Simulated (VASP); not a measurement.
**TaC: energy against volume**

TaC (rock salt, Fm-3m, 11.229 Å³/atom and stress up to 0.03 GPa in the relaxed cell, cube axes along x, y and z) under an equal strain ε along all three axes. PBE in VASP (plane waves, PAW), 600 eV, 18×18×18 Γ-centred mesh, Methfessel-Paxton smearing 0.10 eV; ions are relaxed, or left where forces stay under 0.02 eV/Å, within the symmetry of each cell.

Here V stands for volume and E for E less E0.

| volume (Å³/atom) | E less E0 (meV/atom) | pressure (GPa) |
|---|---|---|
| 10.5684 | 44.20 | 22.33 |
| 10.7310 | 24.55 | 16.17 |
| 10.8952 | 10.81 | 10.40 |
| 11.0611 | 2.72 | 5.01 |
| 11.2287 | 0.00 | -0.03 |
| 11.3980 | 2.40 | -4.74 |
| 11.5690 | 9.69 | -9.13 |
| 11.7416 | 21.62 | -13.23 |
| 11.9160 | 37.98 | -17.04 |
| 12.2699 | ? | ? |

The 9 complete rows are fitted with the third-order Birch-Murnaghan form, a cubic in V^(-2/3), E against V. With u = V^(-2/3) - 0.200, the rows have u = 0.007648, 0.005545, 0.003474, 0.001435, -0.000575, -0.002554, -0.004505, -0.006425, -0.008319. Least squares gives E = 0.246 + 798.73·u + 644290·u² + 360421·u³. Residuals (row less fit): -0.002, 0.004, -0.002, 0.000, 0.000, -0.003, -0.001, 0.005, -0.002; standard error 0.003 (degrees of freedom: 5). Its minimum lies at u = -0.000620, so V0 = (0.199380)^(-3/2) = 11.23. There d²E/du² = 1287000 and d³E/du³ = 2163000, so B0 = (4/9) × 11.23^(-7/3) × 1287000 × 0.160218 = 324 GPa (the last factor turns the table's units into GPa), and B0' = 4 + (2/3) × 0.199380 × (2163000)/1287000 = 4.2. B0' rests on the cubic coefficient alone.

### Question
Estimate the missing E (V = 12.2699); what did the run itself give?

### Answer
u = -0.012022, so E = 0.246 + 798.73 × (-0.012022) + 644290 × (-0.012022)² + 360421 × (-0.012022)³ = 83.136 meV/atom. The calculation gives 83.11 meV/atom, 0.026 meV/atom below the prediction (0.0 % of the range of E in the table). The row lies outside the fitted rows, so this is an extrapolation. The scatter of the fitted rows lies at the last printed digit.

In a metal these values are sensitive to mesh and smearing; energies are taken to zero smearing, stresses follow the free energy. Other structures, which can take over under pressure, weren't tried. The same form fitted to the pressure column gives B0' = 4.2; series where the two differ by over 0.4 aren't shown. For TaC: the electron count is odd and the run is not spin-polarised, which forces a metal. Rows are the converged runs of the series near zero and its far end, less any whose ions stayed unrelaxed beside relaxed ones; series whose fitted rows scatter by over a few per cent of the range, as at a crossing or softening among them, aren't shown in this form.
